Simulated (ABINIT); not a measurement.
**Worked example: self-consistent single point of TcN (F-43m, 2 atoms in the cell) in ABINIT**

Method: PBEsol, norm-conserving pseudopotentials (PseudoDojo nc-sr-04 PBEsol standard) (plane waves; ABINIT 10.0.3).

Input:

```
# TcN, PseudoDojo nc-sr-04 PBEsol standard
pp_dirpath "./"
pseudos "Tc.upf, N.upf"
acell 3*1.0
rprim
         0.0000000000    4.3376678978    4.3376678978
         4.3376678978    0.0000000000    4.3376678978
         4.3376678978    4.3376678978   -0.0000000000
natom 2
ntypat 2
znucl 43 7
typat 1 2
xred
         0.0000000000    0.0000000000    0.0000000000
         0.7500000000    0.7500000000    0.7500000000
ecut 42 Ha
occopt 7
tsmear 0.00999582
nband 15
kptopt 1
ngkpt 8 8 8
nshiftk 1
shiftk 0 0 0
nstep 80
tolvrs 1.0e-11
prtwf 0
prtden 0
```

Output (repeated stretches shortened):

```
 Symmetries : space group F-4 3 m (#216); Bravais cF (face-center cubic)

 -outvars: echo values of preprocessed input variables --------
            acell      1.0000000000E+00  1.0000000000E+00  1.0000000000E+00 Bohr
             ecut      4.20000000E+01 Hartree
              ixc     -116133
         kptrlatt        8    0    0      0    8    0      0    0    8
          kptrlen      4.90751102E+01
            natom           2
            nband          15
            ngfft          36      36      36
             nkpt          29
            nstep          80
             nsym          24
           ntypat           2
           occopt           7
            rprim      0.0000000000E+00  4.3376678978E+00  4.3376678978E+00
                       4.3376678978E+00  0.0000000000E+00  4.3376678978E+00
                       4.3376678978E+00  4.3376678978E+00 -0.0000000000E+00
          spgroup         216
           tolvrs      1.00000000E-11
           tsmear      9.99582000E-03 Hartree
            typat      1  2
             xred      0.0000000000E+00  0.0000000000E+00  0.0000000000E+00
                       7.5000000000E-01  7.5000000000E-01  7.5000000000E-01
            znucl       43.00000    7.00000

== DATASET  1 ==================================================================

 Real(R)+Recip(G) space primitive vectors, cartesian coordinates (Bohr,Bohr^-1):
 R(1)=  0.0000000  4.3376679  4.3376679  G(1)= -0.1152693  0.1152693  0.1152693
 R(2)=  4.3376679  0.0000000  4.3376679  G(2)=  0.1152693 -0.1152693  0.1152693
 R(3)=  4.3376679  4.3376679  0.0000000  G(3)=  0.1152693  0.1152693 -0.1152693
 Unit cell volume ucvol=  1.6322959E+02 bohr^3
 Angles (23,13,12)=  6.00000000E+01  6.00000000E+01  6.00000000E+01 degrees

 getcut: wavevector=  0.0000  0.0000  0.0000  ngfft=  36  36  36
         ecut(hartree)=     42.000   => boxcut(ratio)=   2.01160

12 -116133 2 -1 1474                          pspcod,pspxc,lmax,lloc,mmax
     nproj     2     2     2

12 -116133 1 -1 1058                          pspcod,pspxc,lmax,lloc,mmax
     nproj     2     2     0

   4.21150426E+02                                ecore*ucvol(ha*bohr**3)

_setup2: Arith. and geom. avg. npw (full set) are    2121.299    2121.276

--- !BeginCycle
solver: {iscf: 7, nstep: 80, nline: 4, wfoptalg: 0, }
tolerances: {tolvrs: 1.00E-11, }
...

     iter   Etot(hartree)      deltaE(h)  residm     vres2
 ETOT  1  -95.008452293334    -9.501E+01 2.587E-01 4.971E+02
 ETOT  2  -94.662838711051     3.456E-01 7.275E-02 2.138E+03
 ETOT  3  -95.155203939617    -4.924E-01 1.347E-02 5.180E+00
 ETOT  4  -95.156305616001    -1.102E-03 9.684E-04 2.840E-01
 ETOT  5  -95.156348518160    -4.290E-05 1.910E-04 1.152E-02
 ETOT  6  -95.156351290324    -2.772E-06 1.330E-04 2.263E-04
 ETOT  7  -95.156351336498    -4.617E-08 3.084E-05 2.048E-06
 ETOT  8  -95.156351336748    -2.503E-10 2.170E-05 2.234E-07
 ETOT  9  -95.156351336792    -4.418E-11 5.124E-06 2.106E-09
 ETOT 10  -95.156351336794    -1.450E-12 3.738E-06 6.402E-12

 At SCF step   10       vres2   =  6.40E-12 < tolvrs=  1.00E-11 =>converged.

 Cartesian components of stress tensor (hartree/bohr^3)
  sigma(1 1)=  3.52231893E-04  sigma(3 2)=  0.00000000E+00
  sigma(2 2)=  3.52231893E-04  sigma(3 1)=  0.00000000E+00
  sigma(3 3)=  3.52231893E-04  sigma(2 1)=  0.00000000E+00

 ----iterations are completed or convergence reached----

 reduced coordinates (array xred) for    2 atoms
       0.000000000000      0.000000000000      0.000000000000
       0.750000000000      0.750000000000      0.750000000000
 cartesian forces (eV/Angstrom) at end:
    1      0.00000000000000     0.00000000000000    -0.00000000000000
    2     -0.00000000000000    -0.00000000000000     0.00000000000000
 frms,max,avg= 1.5280869E-27 2.3940521E-27   0.000E+00  0.000E+00  0.000E+00 e/A
 length scales=  1.000000000000  1.000000000000  1.000000000000 bohr
              =  0.529177208590  0.529177208590  0.529177208590 angstroms
 Fermi (or HOMO) energy (hartree) =   0.46985   Average Vxc (hartree)=  -0.47163
 Eigenvalues (hartree) for nkpt=  29  k points:
 kpt#   1, nband= 15, wtk=  0.00195, kpt=  0.0000  0.0000  0.0000 (reduced coord)
  -1.99957   -0.97119   -0.97119   -0.97119   -0.14263    0.21807    0.21807    0.21807
   0.43718    0.43718    0.50176    0.65058    0.65058    0.65058    1.00350
      occupation numbers for kpt#   1
   2.00000    2.00000    2.00000    2.00000    2.00000    2.00000    2.00000    2.00000
   2.00000    2.00000    0.00001    0.00000    0.00000    0.00000    0.00000
 prteigrs : prtvol=0 or 1, do not print more k-points.

--- !EnergyTerms
comment             : Components of total free energy in Hartree
kinetic             :  3.40534429038364E+01
hartree             :  1.70025508419258E+01
xc                  : -1.64861415820543E+01
Ewald energy        : -7.29946335146481E+01
psp_core            :  2.58011078043607E+00
local_psp           : -6.85972720222763E+01
non_local_psp       :  9.28759263164053E+00
internal            : -9.51543499611399E+01
'-kT*entropy'       : -2.00137565404130E-03
total_energy        : -9.51563513367939E+01
total_energy_eV     : -2.58933600294252E+03
band_energy         : -6.88748292714362E+00
...

-Cartesian components of stress tensor (GPa)         [Pressure= -1.0363E+01 GPa]
- sigma(1 1)=  1.03630183E+01  sigma(3 2)=  0.00000000E+00
- sigma(2 2)=  1.03630183E+01  sigma(3 1)=  0.00000000E+00
- sigma(3 3)=  1.03630183E+01  sigma(2 1)=  0.00000000E+00

 Calculation completed.
```

The run converged in 10 iterations.

The starting cell comes from a database of computed structures (which also holds hypothetical and non-ambient phases and stackings), without a prior relaxation at this level. Spin polarisation is off. With a pressure of about -10 GPa the cell is away from its equilibrium volume at this level.
